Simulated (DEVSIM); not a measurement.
Structure: TiN/Ta2O5/SiO2/n-Si capacitor, at 300 K.

| layer (left to right) | material | thickness (nm) | Nd (cm⁻³) |
|---|---|---|---|
| 1 | Ta2O5 | 15.0 | - |
| 2 | SiO2 | 1.30 | - |
| 3 | Si | 810 | 5e17 |

Metal gate on the left, work function 4.7 eV. Fixed charge at the semiconductor interface -6.3e10 cm⁻² (in units of +e); interface traps 3e11 cm⁻² eV⁻¹, uniform in energy, neutral level at 0.5 of the gap above the valence band.

This is a model device: material constants are rounded textbook-type values typed into the input, and sizes, dopings and lifetimes were drawn at random. Values at 300 K.

```
parameter      Ta2O5  SiO2       Si
-------------  -----  ----  -------
gap (eV)         4.4     9    1.124
affinity (eV)    3.3   0.9     4.05
permittivity      24   3.9     11.7
Nc (cm⁻³)          -     -  2.86e19
Nv (cm⁻³)          -     -   3.1e19
```

DEVSIM, 1D Poisson equation in equilibrium, Boltzmann statistics, complete ionisation; no quantum confinement or tunnelling. Metal contacts follow the ideal Schottky-Mott rule: no Fermi-level pinning, no interface dipoles.

Question: Give the band bending (positive: bands bend down) and minority sheet density.

Answer: 
```json
[
 {"Vg (V)": "-1.2", "ψs (V)": "-1.018", "minority carriers (cm⁻²)": "1.6e12"},
 {"Vg (V)": "-0.9", "ψs (V)": "-0.963", "minority carriers (cm⁻²)": "2.4e11"},
 {"Vg (V)": "-0.6", "ψs (V)": "-0.762", "minority carriers (cm⁻²)": "1.2e8"},
 {"Vg (V)": "-0.3", "ψs (V)": "-0.537", "minority carriers (cm⁻²)": "< 1e8"},
 {"Vg (V)": "0", "ψs (V)": "-0.323", "minority carriers (cm⁻²)": "< 1e8"},
 {"Vg (V)": "0.3", "ψs (V)": "-0.131", "minority carriers (cm⁻²)": "< 1e8"},
 {"Vg (V)": "0.6", "ψs (V)": "0.006", "minority carriers (cm⁻²)": "< 1e8"},
 {"Vg (V)": "0.9", "ψs (V)": "0.071", "minority carriers (cm⁻²)": "< 1e8"},
 {"Vg (V)": "1.2", "ψs (V)": "0.104", "minority carriers (cm⁻²)": "< 1e8"}
]
```
